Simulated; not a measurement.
A (0001) superlattice of 6 layers of MgO and 14 of ZnO (both in the wurtzite type), in-plane lattice that of GaN; the cell holds Mg6O20Zn14 (MgO held in this type, which need not be the stable form). The layers are 15.8 Å (MgO) and 37.7 Å (ZnO) thick, and the averaged potential energy of an electron has a slope of +3.6 MV/cm × e in MgO.

The numbers are results of PBE (plane waves to 420 eV, PAW), not measurements. Scalar-relativistic, without spin–orbit coupling. Its k-point mesh 9×9×1, Fermi–Dirac width 0.01 eV.

**Question.** What slope does periodicity ask of ZnO, and what drop builds up across MgO?

**Answer.** The potential must return over a period, so the slope in ZnO is −(+3.6) × 15.8 / 37.7 = -1.5 MV/cm × e if the steps at the two interfaces cancel; the supercell shows -1.4. The drop across MgO is 0.56 eV.
